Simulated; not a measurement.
Worked example: self-consistent single point of GaSb (F-43m, 2 atoms in the cell) in the unnamed code.

Level of theory: LDA (PW92) with spin-orbit coupling, PAW files made with PBE (plane waves; the unnamed code).

```xyz
2
Lattice="0.0000 3.1085 3.1085 3.1085 0.0000 3.1085 3.1085 3.1085 0.0000" Properties=species:S:1:pos:R:3 pbc="T T T"
Ga     0.0000     0.0000     0.0000
Sb     4.6627     4.6627     4.6627
```

Reference input (self-consistent single point, DFT, PBE, plane waves, PAW files): kpoints.mp_grid.grid = 6 6 6; hamiltonian.xc = pbe; hamiltonian.pseudopotentials = {kind: paw} (the program's default PAW files); scf.occupations.method = methfessel_paxton; scf.occupations.width = 0.1 eV. This run's input differs from it in these lines:

Unnamed-code input:
```diff
@@ -12,4 +12,7 @@
 hamiltonian:
-  xc: pbe
-  pseudopotentials: { paw: { folder: ./paw }, kind: paw }
+  xc: lda
+  pseudopotentials: { paw: { folder: ./paw }, kind: paw_fr }
+magnetization:
+  noncollinear: true
+  spin_orbit: true
 scf:
```

The program printed (abridged):

```
SCF iter   1: F=—  HF=-10045.540084 eV  |F-HF|=—  |Δ(HF+E_count)|=         —  Δρ=2.92e-2  dr2=4.12e-1  dr2_m=0.00e0 (ungated)  ethr=3.10e-3  |M|=0.00e0 ∫|m|=0.00e0 μB  |m|>n=0.0e0 m-floor=0.0e0 τ_xc=0.0e0  β_m=0.30  ⟨swp⟩=8.1  Hψ=3239  notcnv=0  defer=3
all-band conjugate gradients solve this SCF's bands
preconditioner: auto → none
   [... lines left out ...]
SCF iter   6: F=—  HF=-10045.420211 eV  |F-HF|=—  |Δ(HF+E_count)|=   6.30e-7  S|Δr|=    0.00e0  Δρ=3.11e-5  dr2=5.12e-7  dr2_m=0.00e0 (ungated)  ethr=1.10e-7  |M|=0.00e0 ∫|m|=0.00e0 μB  |m|>n=0.0e0 m-floor=0.0e0 τ_xc=0.0e0  β_m=0.63  ⟨swp⟩=2.0  [...]
SCF iter   7: F=-10045.420211 eV  HF=-10045.420211 eV  |F-HF|=5.81e-9  |Δ(HF+E_count)|=   3.98e-8  S|Δr|=    0.00e0  Δρ=6.59e-6  dr2=1.97e-8  dr2_m=0.00e0 (ungated)  ethr=3.57e-10  |M|=0.00e0 ∫|m|=0.00e0 μB  |m|>n=0.0e0 m-floor=0.0e0 τ_xc=0.0e0  [...]
SCF 1 converged in 7 iterations: F = -10045.420211 eV  dr2 = 1.97e-8
Stability not checked (fill_not_monotonic)
Magnetization: |M| = 0.0000 μB,  M = (+0.0000, +0.0000, +0.0000) μB
Absolute magnetization: 0.0000 μB (∫|m|)
  site 0: m = (+0.0000, +0.0000, +0.0000) μB, |m| = 0.0000 μB  (R = 1.11 Å)
  site 1: m = (+0.0000, +0.0000, +0.0000) μB, |m| = 0.0000 μB  (R = 1.11 Å)
Free energy (F): -10045.420211 eV
Internal energy: -10045.419919 eV  (E = F + TS)
E sigma→0 (E₀):  -10045.420138 eV
Entropy (-TS):   -0.000292 eV (-0.146 meV/atom)
Fermi energy:    7.049975 eV
--- Forces (eV/Å), atoms counted from 1 ---
  atom   1  Ga    -0.00000000    -0.00000000     0.00000000
  atom   2  Sb     0.00000000     0.00000000     0.00000000
--- Stress (GPa, compression-positive) ---
       -3.593130      -0.000000      -0.000000
        0.000000      -3.593130       0.000000
        0.000000       0.000000      -3.593130
  P = ⅓ Tr σ = -3.5931 GPa (-35.931 kbar)
  The stress holds the Pulay correction. Without it, at fixed plane waves, as pw.x and ABINIT print it: P = -3.6182 GPa
```

The run converged in 7 iterations. Against the reference run the pressure goes from 0.03 to -3.59 GPa.

The starting cell comes from a database of computed structures (which also holds hypothetical and non-ambient phases and stackings), without a prior relaxation at this level. Its lattice was rescaled by a random factor within 2.5 % of one. With a pressure of about -4 GPa the cell is away from its equilibrium volume at this level. The unnamed code's pressure includes its estimate of the finite-basis (Pulay) stress. The run gives no clean gap (levels at the Fermi energy touch, overlap or are partly filled at this smearing), which alone does not show that the compound is a metal.
